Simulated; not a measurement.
Defect: interstitial H in CaS (Fm-3m), charge state +1. The step: H moves alone to another site; the atom moves 1.64 Å along (-0.18, -0.18, -0.12) of the unit cell; the moving atom starts with neighbours S at 1.37 Å and ends with S at 1.39 Å. DFT values are from the program (plane-wave PAW, 420 eV unless said) in a cell of 64 host sites, spin-restricted, static, with no finite-size correction. The charge state is imposed; whether it is stable for some Fermi level was not computed. Sites that were not tried may lie lower. For the PBE band: the saddle point's order was not checked, and it lies on a symmetry element of the cell, where a band can be held.

```csv
Level,Forward barrier (eV),Cost of the band or of the saddle's single point
"CHGNet universal potential (has no charge state), its own band",0.46,-
"PBE, the Γ point alone, band relaxed",0.19,about 14 core-minutes (a rough figure)
"PBE, a 2×2×2 k-point mesh shifted by half a step, same geometries",0.21,around 2.5 core-minutes (rough)
```

The program is a first-principles code.
